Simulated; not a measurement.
Start of a relaxation of a bare Ag wire along [110], 19 atoms a period:

```yaml
crystal:
  lattice:
    - [23.00000, 0.00000, 0.00000]
    - [0.00000, 19.50000, 0.00000]
    - [0.00000, 0.00000, 2.93449]
  atoms:
    - { symbol: Ag, position: [0.24483, 0.50000, 0.00000] }
    - { symbol: Ag, position: [0.30862, 0.39359, 0.50000] }
    - { symbol: Ag, position: [0.30862, 0.60641, 0.50000] }
    - { symbol: Ag, position: [0.37241, 0.28718, 0.00000] }
    - { symbol: Ag, position: [0.37241, 0.50000, 0.00000] }
    - { symbol: Ag, position: [0.37241, 0.71282, 0.00000] }
    - { symbol: Ag, position: [0.43621, 0.39359, 0.50000] }
    - { symbol: Ag, position: [0.43621, 0.60641, 0.50000] }
    - { symbol: Ag, position: [0.50000, 0.28718, 0.00000] }
    - { symbol: Ag, position: [0.50000, 0.50000, 0.00000] }
    - { symbol: Ag, position: [0.50000, 0.71282, 0.00000] }
    - { symbol: Ag, position: [0.56379, 0.39359, 0.50000] }
    - { symbol: Ag, position: [0.56379, 0.60641, 0.50000] }
    - { symbol: Ag, position: [0.62759, 0.28718, 0.00000] }
    - { symbol: Ag, position: [0.62759, 0.50000, 0.00000] }
    - { symbol: Ag, position: [0.62759, 0.71282, 0.00000] }
    - { symbol: Ag, position: [0.69138, 0.39359, 0.50000] }
    - { symbol: Ag, position: [0.69138, 0.60641, 0.50000] }
    - { symbol: Ag, position: [0.75517, 0.50000, 0.00000] }
```

Calculation: PBE (plane waves to 420 eV, PAW). Mesh 1×1×22. No spin polarisation. Periodic along z alone, with about 11 Å of vacuum beside it. An idealised model, cut from the bulk lattice. Values not marked SOC lack spin–orbit coupling. Fermi–Dirac width 0.05 eV. Atoms and the period are free.

What does it relax into, and how much energy is released?

The free energy falls by 0.180 eV a period.

```yaml
crystal:
  lattice:
    - [23.00000, 0.00000, 0.00000]
    - [0.00000, 19.50000, 0.00000]
    - [0.00000, 0.00000, 2.87383]
  atoms:
    - { symbol: Ag, position: [0.25255, 0.50000, 0.00000] }
    - { symbol: Ag, position: [0.31039, 0.39159, 0.50000] }
    - { symbol: Ag, position: [0.31039, 0.60841, 0.50000] }
    - { symbol: Ag, position: [0.37470, 0.28833, 0.00000] }
    - { symbol: Ag, position: [0.37555, 0.50000, 0.00000] }
    - { symbol: Ag, position: [0.37470, 0.71167, 0.00000] }
    - { symbol: Ag, position: [0.43759, 0.39167, 0.50000] }
    - { symbol: Ag, position: [0.43759, 0.60833, 0.50000] }
    - { symbol: Ag, position: [0.50000, 0.28404, 0.00000] }
    - { symbol: Ag, position: [0.50000, 0.50000, 0.00000] }
    - { symbol: Ag, position: [0.50000, 0.71596, 0.00000] }
    - { symbol: Ag, position: [0.56241, 0.39167, 0.50000] }
    - { symbol: Ag, position: [0.56241, 0.60833, 0.50000] }
    - { symbol: Ag, position: [0.62530, 0.28833, 0.00000] }
    - { symbol: Ag, position: [0.62445, 0.50000, 0.00000] }
    - { symbol: Ag, position: [0.62530, 0.71167, 0.00000] }
    - { symbol: Ag, position: [0.68961, 0.39159, 0.50000] }
    - { symbol: Ag, position: [0.68961, 0.60841, 0.50000] }
    - { symbol: Ag, position: [0.74745, 0.50000, 0.00000] }
```
